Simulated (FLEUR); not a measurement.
FLEUR run on a sheet of CdI2 (3 atoms in the cell): self-consistent single point.

Method: PBE, all-electron FLAPW (FLEUR, film geometry), scalar-relativistic valence in FLEUR.

The change in words: lattice scaled in the plane by 0.98; dVac: 11.53 bohr → 11.45 bohr; dTilda: 14.03 bohr → 13.95 bohr. Reference geometry:
```
CdI2
1.0
    4.24000     0.00000     0.00000
   -2.12000     3.67195     0.00000
    0.00000     0.00000    17.44736
Cd I
1 2
Direct
  0.00030   0.98927   0.50256
  0.33322   0.66715   0.59224
  0.66648   0.34358   0.40520
```

Reference input (self-consistent single point, DFT, PBE, all-electron FLAPW (FLEUR, film geometry), scalar-relativistic valence): Kmax = 4.1 1/bohr; GmaxXC = 14.3 1/bohr; xcFunctional = pbe; jspins = 1; l_soc = F; mode = hist; fermiSmearingEnergy = 0.00367493 Htr; mesh (inpgen div1-3) = 6 6 1; inpgen gamma flag = true; Gmax = 14.3 1/bohr; numbands = 0; maxIterBroyd = 25. This run's input differs from it in these lines:

```diff
@@ -3,4 +3,4 @@
 &input film=t /
-8.0124390826 -0.0000000729 0.0000000000
--4.0062194782 6.9389758282 0.0000000000
+7.8521902573 -0.0000000613 0.0000000000
+-3.9260950755 6.8001962688 0.0000000000
 0.0000000000 0.0000000000 15.1669432112 12.1669432112
@@ -42,6 +42,6 @@
       <xi:include xmlns:xi="http://www.w3.org/2001/XInclude" href="sym.xml"> </xi:include>
-      <filmLattice scale="1.0" dVac="11.5300" dTilda="14.0300">
+      <filmLattice scale="1.0" dVac="11.4500" dTilda="13.9500">
          <bravaisMatrixFilm>
-            <row-1>    8.0124390826000003    -0.0000000729000000</row-1>
-            <row-2>   -4.0062194782000002     6.9389758282000003</row-2>
+            <row-1>    7.8521902573000002    -0.0000000613000000</row-1>
+            <row-2>   -3.9260950755000001     6.8001962687999997</row-2>
          </bravaisMatrixFilm>
```

The program printed (abridged):

```
 Iteration:     1   Distance:       4.45855089 me/bohr^3
 Iteration:     2   Distance:       4.18713112 me/bohr^3
 Iteration:     3   Distance:       2.17398904 me/bohr^3
 Iteration:     4   Distance:       0.63838494 me/bohr^3
 Iteration:     5   Distance:       0.42224983 me/bohr^3
   [... 20 lines left out ...]
 Iteration:    26   Distance:       0.00002967 me/bohr^3
 Iteration:    27   Distance:       0.00001931 me/bohr^3
 Iteration:    28   Distance:       0.00001370 me/bohr^3
 Iteration:    29   Distance:       0.00000720 me/bohr^3
 Reset of history
 Run finished successfully
 Stop message:
   Structural relaxation: new displacements generated

[file out, last iteration]
             iter=     30
[...]
          vacuum :                            -0.0109899858
 9990nmzxy=  100
 9992nmzdiff=  153
 9992nmzdiff=  153
          vacuum :                            -0.0907636976
          total density-effective poten   -3.3048812796E+04
          vacuum :                            -0.0713872639
          total charge density-energy d   -5.1818053169E+02
 Updated energy parameters for spin:           1
[...]
 fermi energy and band-weighting factors:

[...]
FERMIE:
          first approx. to ef    (T=0)  :  -0.220355 htr   (energy of the highest occ. eigenvalue)
          number of occ. states  (T=0)  :        520
          first approx. to seigv (T=0)  : -62.844117 htr
   [... lines left out ...]
FERHIS:  Fermi-Energy by histogram:
          bandgap                     :   0.094524 htr
          charge neutrality (T=0)     :   0.000000    (zero if the highest occ. eigenvalue is "entirely" occupied)
 Direct bandgap for spin            1 :   0.10350423403113404       Htr
 ---->    free energy=                    -19834.2167735964 htr
   [... lines left out ...]
 TOTAL FORCE FOR ATOM TYPE=  1  X=  0.044   Y= -0.073   Z=  0.126
                       FX_TOT=-0.002286 FY_TOT= 0.004162 FZ_TOT=-0.009407
 TOTAL FORCE FOR ATOM TYPE=  2  X=  3.923   Y= -2.263   Z=  3.083
                       FX_TOT= 0.001216 FY_TOT=-0.001689 FZ_TOT= 0.022841
 TOTAL FORCE FOR ATOM TYPE=  3  X= -3.968   Y=  2.336   Z= -3.083
                       FX_TOT= 0.001065 FY_TOT=-0.002471 FZ_TOT=-0.013506
```

The run converged in 29 iterations. FLEUR gives forces in its relaxation mode, with a further iteration, so its stop message speaks of a relaxation. Against the reference run the free energy goes up by 37.9 meV/atom, the largest force goes from 0.879 to 1.179 eV/Å and the gap on the mesh goes from 2.595 to 2.572 eV.

The starting cell was generated: these elements placed on a structure prototype, without a prior relaxation; it need not be a known phase or ordering of this composition. Its atoms were displaced at random. For this run, on top of that: lattice scaled in the plane by 0.98. Spin-orbit coupling is off. Values depend on the basis (sphere radii, cutoffs, local orbitals), which need not be converged. Forces in this geometry exceed 1 eV/Å.

Cost on one core of a shared machine: roughly 7 min.
